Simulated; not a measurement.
A short convergence ladder for AlSb (R3m, 2 atoms in the cell)

```yaml
crystal:
  lattice:
    - [0.00000, 3.06079, 3.06079]
    - [3.06079, 0.00000, 3.06079]
    - [3.06079, 3.06079, 0.00000]
  atoms:
    - { symbol: Al, position: [0.00472, 0.00472, 0.00472] }
    - { symbol: Sb, position: [0.25000, 0.25000, 0.25000] }
```

Base method: PBE (plane waves, PAW).

Base settings: basis.ecutwfc = 420 eV; kpoints.mp_grid.grid = 7 7 7; hamiltonian.xc = pbe; hamiltonian.pseudopotentials = {kind: paw} (the program's default PAW files); scf.occupations.method = fermi_dirac; scf.occupations.width = 0.01 eV.

**The width of Fermi-Dirac smearing**

The mesh stays at the base's, so the ladder's end is converged at best in this setting alone.

Only quantities that move along the ladder and can be compared are tabulated.

```csv
scf.occupations.width,free energy less the last step's (meV/atom),pressure (GPa),largest difference of a force vector from the last step's (eV/Å)
1 eV,-484.45,5.93,0.097
0.5 eV,-50.97,3.22,0.039
0.2 eV,-0.94,2.82,0.005
0.1 eV,-0.01,2.82,0.000
0.02 eV,0.00,2.82,0.000
```

Widest scf.occupations.width that holds the forces within 0.005 eV/Å of the last step, with all finer ones: 0.2 eV; the step before is off by 0.039 eV/Å.

Widest scf.occupations.width that holds the pressure within 0.5 GPa of the last step, with all finer ones: 0.5 eV; the step before is off by 3.1 GPa.

Widest scf.occupations.width that holds the free energy within 0.5 meV/atom of the last step, with all finer ones: 0.1 eV; the step before is off by 0.94 meV/atom.

On the base run: the starting cell has typed, rounded lattice constants, without a prior relaxation at this level. Its lattice was rescaled by up to half a per cent. One atom was moved a little off its site on purpose. The program's pressure includes its estimate of the finite-basis (Pulay) stress.

Keys are those of the program.
